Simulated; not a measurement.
## One structure in several materials: (100) film, 2 layers, bare

Level of theory: PBE (plane waves to 420 eV, PAW).

Model cells with vacuum, each cut from its own PBE crystal and relaxed in the symmetry of the start; in-plane lattice held, smallest surface cell. Spin was allowed only where a name says so.

No spin-orbit coupling.

```tsv
material	work function (eV)
Pd (fcc), spin-polarised, net moment 0.2 μB	5.06
Pb (fcc)	3.82
Al (fcc)	4.38
Ca (fcc)	2.67
Rh (fcc), spin-polarised, net moment 0.7 μB	5.13
Au (fcc)	?
Pt (fcc), spin-polarised, net moment 0.0 μB	5.75
Ni (fcc), spin-polarised, net moment 1.4 μB	5.00
Ir (fcc), spin-polarised, net moment 0.0 μB	?
```

Task: Complete the blanks.

Result: 
- Au (fcc), work function (eV): 5.32
- Ir (fcc), spin-polarised, net moment 0.0 μB, work function (eV): 5.72
